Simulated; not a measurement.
**CsCl-type PdAl (model structure)**

All values below come from rVV10 (plane waves, PAW).

Settings: plane-wave cutoff 500 eV, 18×18×18 k mesh, Fermi–Dirac smearing 0.1 eV, scalar-relativistic PAW data made under PBE.

Cell (relaxed at this level):

```yaml
crystal:
  lattice:
    - [3.09020, 0.00000, 0.00000]
    - [0.00000, 3.09020, 0.00000]
    - [0.00000, 0.00000, 3.09020]
  atoms:
    - { symbol: Al, position: [0.50000, 0.50000, 0.50000] }
    - { symbol: Pd, position: [0.00000, 0.00000, 0.00000] }
```

For CsCl-type PdAl (model structure), the band gap comes out as none.

Note: the relaxation could raise the start's symmetry but not lower it, so the cell can be a saddle point.

Spin–orbit coupling is not included.

Computed values are for the static lattice.

It cost around 26 core-seconds (rough) of CPU time.

A model structure was made by putting elements into a prototype or built by hand; it is no filed structure, need not be a known phase, and can be a saddle point held by its symmetry.

The program is a first-principles code.
